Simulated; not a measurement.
Take SrTiO3 in the cubic perovskite structure (space group Pm-3m, No. 221; a = 3.891 Å) as the base. Axes: x, y, z lie along the cube axes.

Method: PBEsol, PAW, 420 eV (scalar-relativistic without spin-orbit coupling).

For the base:

- Shortest interatomic distance: 1.946 Å
- Band gap: 1.85 eV

Modification: the cell is compressed by 2.06 % along y with no lateral relaxation; the atoms relax in the strained cell.

Q: How does this affect the stress?

A: The stress (xx, yy, zz, yz, xz, xy; compression positive) is (2.26, 8.06, 2.26, 0.00, 0.00, 0.00) GPa.

Q: What does the calculation give for the energy relative to the base after the change?

A: The energy goes up by 5.9 meV/atom.

Q: Estimate the effect on the band gap.

A: The band gap remains 1.85 eV.

Whether these cells are dynamically stable was not tested. The final runs are not spin-polarised. Many cubic perovskites are stable only at high temperature; tilts and polar distortions were not tested.
